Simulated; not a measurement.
Subject: the surface energy of the Mo(110) slab, the mean of its two faces. Reaction: 5 Mo (bcc) → cell A.

A: a slab of Mo (bcc, Im-3m) cut along (110), 5 atoms, rhombic cell of 2.74 Å (7.1 Å²), symmetry Cmmm, 8.7 Å thick under 16 Å of vacuum, in-plane vectors held at the crystal's; planes from bottom to top: Mo × 5; all atoms within 0.5 Å of the crystal's sites, so no reconstruction; spin state with PBE: run without spin.

Setting: static, neutral cells (PAW) whose structures rest at the PBE level. The program runs with its default PAW set. Other levels take these structures. The lattices are those relaxed with PBE, so at other levels the solids can be strained, which adds to the spread. A dispersion term was computed with PBE (D3(BJ)) and r2SCAN (D4) only, and is taken off here, so no level includes one.

Measured surface energy, not of this face alone: 2.90 J/m² (average face, approximate extrapolation to 0 K; as tabulated in arXiv:mtrl-th/9602003). It is no value for one ideal face, so it sets the scale and ranks no level.

What do the levels (PBE, LDA, PBEsol, RPBE, r2SCAN) give beside the measured value?


```json
[
 {"Method": "PBE", "computed (J/m²)": "2.81", "computed less measured": "-0.09"},
 {"Method": "LDA", "computed (J/m²)": "3.21", "computed less measured": "0.31"},
 {"Method": "PBEsol", "computed (J/m²)": "3.11", "computed less measured": "0.21"},
 {"Method": "RPBE", "computed (J/m²)": "2.64", "computed less measured": "-0.26"},
 {"Method": "r2SCAN", "computed (J/m²)": "3.02", "computed less measured": "0.12"}
]
```

The levels span 0.57 J/m², from RPBE (2.64) to LDA (3.21).
